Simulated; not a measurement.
System: Ca2ZnN2 (I4/mmm, No. 139). Method: HSE06 (PAW).

Numerical settings: plane-wave cutoff 460 eV, 8×8×8 k mesh, Fermi–Dirac smearing 0.01 eV, scalar-relativistic PAW data made under PBE.

Cell (relaxed with PBEsol):

```
Ca2ZnN2
1.0
   -1.77242     1.77242     6.21413
    1.77242    -1.77242     6.21413
    1.77242     1.77242    -6.21413
Ca Zn N
2 1 2
Direct
  0.66302   0.66302   0.00000
  0.33698   0.33698   0.00000
  0.00000   0.00000   0.00000
  0.85384   0.85384   0.00000
  0.14616   0.14616   0.00000
```

Task: Predict the band gap and smallest direct gap on the k points sampled.

Result: 
band gap: 1.60 eV (indirect)
smallest direct gap on the k points sampled: 2.01 eV

Note: cell and atoms aren't relaxed at this level (largest force component 0.13 eV/Å, pressure 2.5 GPa).

Static lattice: no zero-point or thermal effects.
